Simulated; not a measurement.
How far PBE-D3(BJ) and r2SCAN+rVV10 part for Bi, Bi → Ni

Base system: Bi in the A7 type structure (space group R-3m, No. 166; a = 4.533 Å, c = 11.654 Å (hexagonal axes)).

(Cell as relaxed with PBE-D3(BJ).)

Levels (PAW): PBE-D3(BJ) (420 eV, without spin-orbit coupling); r2SCAN+rVV10 (500 eV, spin-orbit coupling left out).

Each level relaxes its own structure.

| base | PBE-D3(BJ) | r2SCAN+rVV10 |
|---|---|---|
| volume per atom | 34.57 Å³ | 35.48 Å³ |
| lattice parameter a | 4.533 Å | 4.521 Å |
| band gap | zero | zero |

Perturbation: full substitution Bi → Ni; the structure is relaxed again.

```csv
quantity,PBE-D3(BJ),r2SCAN+rVV10
largest site moment,0.65 μB,?
magnetic state,ferromagnetic,?
shortest interatomic distance,2.459 Å,?
```

**Question.** Given the PBE-D3(BJ) results, estimate those of r2SCAN+rVV10.

**Answer.** 
- largest site moment, r2SCAN+rVV10: 0.80 μB
- magnetic state, r2SCAN+rVV10: ferromagnetic
- shortest interatomic distance, r2SCAN+rVV10: 2.451 Å

PBE-D3(BJ)'s largest site moment lies 0.15 μB below r2SCAN+rVV10's; PBE-D3(BJ)'s shortest interatomic distance lies 0.0085 Å above r2SCAN+rVV10's (0.3 %); the two agree on the magnetic state. Neither level is exact; r2SCAN+rVV10 is the comparison here, not a measurement.

The magnetic state is the one reached from the starting moments; real fcc nickel is ferromagnetic too. With Bi present, leaving out spin-orbit coupling can change the band edges. Stability against distortions was not tested. The Ni moments were started parallel at 2 μB and shrank on relaxing, but stayed ferromagnetic. At both levels Ni left the A7 type and relaxed to the fcc structure (Fm-3m), so the Ni values are those of fcc nickel.
